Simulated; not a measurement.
The parent structure is a 12-atom supercell of TiSi2 (space group Cmcm, No. 63; a = 3.5461 Å, b = 13.5634 Å, c = 3.5798 Å) at its relaxed geometry.

(Conventional cell as relaxed with PBE; the supercell has another shape, with edges of 7.01, 5.04 and 5.04 Å.)

Levels (PAW): PBE (420 eV, no spin-orbit coupling); r2SCAN (500 eV, no spin-orbit coupling).

Each level relaxes its own structure.

One thing is altered: one H atom is added in an open site, starting 1.80 Å from the nearest host atom, atoms relaxed at fixed cell, starting from a slightly rattled geometry.

```json
[
 {"quantity": "final site of the added atom", "PBE": "2 Si at 1.88 Å and 3 Ti at 1.94–2.00 Å", "r2SCAN": "2 Si at 1.86 Å and 3 Ti at 1.93–2.01 Å"},
 {"quantity": "pressure", "PBE": "1.9 GPa", "r2SCAN": "1.9 GPa"},
 {"quantity": "largest displacement of a host atom from its site in the perfect cell", "PBE": "0.10 Å", "r2SCAN": "0.09 Å"}
]
```

Both levels put the added atom in the same kind of site, with 2 Si and 3 Ti neighbours at nearly equal distances; they also agree on the pressure. Neither level is exact; r2SCAN is the comparison here, not a measurement.

The cell is small, so the values are those of an ordered compound at a high defect concentration; dilute-limit values will differ. The final runs are not spin-polarised.
